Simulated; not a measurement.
# One system, several functionals: BN (zinc blende), {100} plane, cut in the gap of 0.91 Å between B and N layers, slip along <100>

Plane waves (420 eV; r2SCAN 500 eV), PAW. Every level runs on PBE's geometry and lattice, references too; where a level's own lattice differs, its energies carry a bias. One fault in a tilted cell, atoms relaxed along the normal alone, height held. The relaxation kept the symmetry of its start, so a lower minimum of less symmetry isn't excluded. Γ-centred 10×10×2 mesh, Fermi-Dirac smearing of 0.05 eV. No spin-orbit coupling.

```tsv
level	highest fault energy of the shifts 1/6, 1/3, 1/2 and 2/3 (J/m²)	pressure of the bulk reference at PBE's lattice (GPa)	cost of a single point against PBEsol's (rough)
LDA	13.13	-13.8	0.9
PBEsol	13.13	-5.9	1
PBE	13.34	0.0	like PBEsol
r2SCAN	14.10	-4.8	2
```
